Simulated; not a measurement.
A structure of ceria (1 1 0) on silicon (1 1 0) (film strained to the substrate, started from cuts of the bulks and a machine-learned relaxation) off equilibrium:

```xyz
34
Lattice="3.8679 0.0000 0.0141 3.8679 5.4700 -0.0674 1.7145 0.0362 28.0726" Properties=species:S:1:pos:R:3 pbc="T T T"
Si     2.9145     2.7463     3.1960
Si     4.8485     4.0970     3.1542
Si     4.8445     5.4774     1.1354
Si     2.9086     1.3469     1.3305
Si     2.9097     2.7844     7.0255
Si     4.8434     4.1500     7.0103
Si     4.8497     5.4939     5.0629
Si     2.9160     1.3881     5.1212
Si     2.8759     2.8546    10.8671
Si     4.8107     4.2171    10.8662
Si     4.8333     5.5485     8.9166
Si     2.8995     1.4440     8.9697
Si     2.7864     2.9649    14.6294
Si     4.7123     4.2964    14.7979
Si     4.7807     5.6354    12.7657
Si     2.8484     1.5151    12.7940
Ce     4.6461     3.5195    19.0560
Ce     2.7215     0.9312    17.2104
Ce     4.6298     3.6219    22.8943
Ce     2.7032     0.8734    21.0355
Ce     4.6157     3.5027    26.7606
Ce     2.6887     0.9651    24.8630
O      6.5818     4.9175    18.7917
O      8.5526     5.0843    16.3345
O      4.6530     2.1370    17.2880
O      6.5788     2.1843    19.1336
O      6.5635     4.9792    22.9674
O      8.5058     4.9925    20.9246
O      4.6372     2.2720    21.0082
O      6.5637     2.2330    22.9373
O      6.5520     4.7143    27.6986
O      8.4895     5.0384    25.1536
O      4.6229     2.3061    24.8175
O      6.5504     2.2687    26.6772
```

Level of theory: PBE (plane waves to 420 eV, PAW). Scalar-relativistic, without spin–orbit coupling; the runs are not spin-polarised; cerium has no Hubbard term. Its k-point mesh 7×4×1, Fermi–Dirac width 0.05 eV.

Q: What forces act on the atoms (eV/Å, in the order given), and what is the pressure?

A: 
```csv
atom,Fx,Fy,Fz
Si1,-0.014,-0.163,-0.030
Si2,0.007,0.164,-0.372
Si3,-0.049,-0.005,-0.537
Si4,0.039,0.050,-0.307
Si5,-0.010,-0.032,-0.051
Si6,-0.008,-0.057,0.047
Si7,-0.010,0.108,-0.135
Si8,-0.008,0.016,0.155
Si9,0.012,0.005,-0.175
Si10,-0.037,-0.105,0.141
Si11,-0.010,0.099,-0.057
Si12,-0.020,0.065,0.039
Si13,0.002,-0.070,0.295
Si14,0.003,-0.076,0.541
Si15,0.022,-0.095,0.416
Si16,-0.059,0.197,0.043
Ce17,0.007,-0.202,-0.036
Ce18,0.046,0.418,-0.473
Ce19,0.001,-0.065,0.109
Ce20,0.004,0.021,-0.042
Ce21,0.013,-0.376,0.497
Ce22,0.002,0.176,0.165
O23,0.008,0.030,0.054
O24,0.014,-0.232,-0.900
O25,0.013,0.003,0.162
O26,0.004,0.116,0.060
O27,0.002,0.041,-0.049
O28,0.000,-0.069,0.040
O29,0.002,-0.060,0.027
O30,0.001,0.039,-0.048
O31,0.018,0.212,0.792
O32,0.002,-0.058,-0.082
O33,0.000,-0.120,-0.107
O34,0.002,0.025,-0.183
```

Pressure: -0.22 GPa.
